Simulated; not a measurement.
The (101) surface of tetragonal SrTiO3 in its 1x1 cell (cut with top plane Ti, bottom plane Ti), relaxed from an ideal cut (the real face may reconstruct), outermost plane spacing 1.04 Å in the ideal cut (one of several cuts of this face), with 1 Ti a cell over the bulk's ratio

Calculation: r2SCAN, at the PBE geometry (plane waves to 500 eV, PAW).

Slab: 26 atoms, O15Sr5Ti6, 11.4 Å thick at the start; k 5x5x1, smearing 0.025 eV, dipole-corrected; single point; on the structure that PBE left under its start's symmetry; no spin (no spin-polarised run to compare, though such a face may carry moments), no spin-orbit, no U. The slab shows no gap over 0.04 eV on its mesh.

```
Item                                                                                                 Value
-------------------------------------------------------------------  -------------------------------------
work function of the top face                                                                      3.57 eV
ionisation potential (bulk valence edge below the top vacuum level)                                7.15 eV
cost                                                                 about 3 core-minutes (a rough figure)
```
